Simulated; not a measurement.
# PbTe: response to strain

The reference is PbTe in the rock salt structure (space group Fm-3m, No. 225; a = 6.534 Å). Axes: x, y, z lie along the cube axes.

Strains are applied to the cell and any free atomic positions relax; under biaxial strain the out-of-plane vector relaxes too.

Method: r2SCAN/PAW, scalar-relativistic without spin-orbit coupling.

Candidates:
(a) biaxial strain +2.50 %, plane normal [111], relaxed out of plane
(b) biaxial strain +1.67 %, plane normal [111], relaxed out of plane
(c) biaxial strain +0.83 %, plane normal [111], relaxed out of plane
(d) biaxial strain +1.25 %, plane normal [111], relaxed out of plane
(e) biaxial strain +2.08 %, plane normal [111], relaxed out of plane

Notes on the quantities. in-plane stress: mean in-plane stress (compression positive).

**Question.** Order them by in-plane stress, lowest first.

**Answer.** (a) biaxial strain +2.50 %, plane normal [111], relaxed out of plane (-1.5 GPa), (e) biaxial strain +2.08 %, plane normal [111], relaxed out of plane (-1.2 GPa), (b) biaxial strain +1.67 %, plane normal [111], relaxed out of plane (-1.0 GPa), (d) biaxial strain +1.25 %, plane normal [111], relaxed out of plane (-0.8 GPa), (c) biaxial strain +0.83 %, plane normal [111], relaxed out of plane (-0.5 GPa)

No phonon test of stability was made.
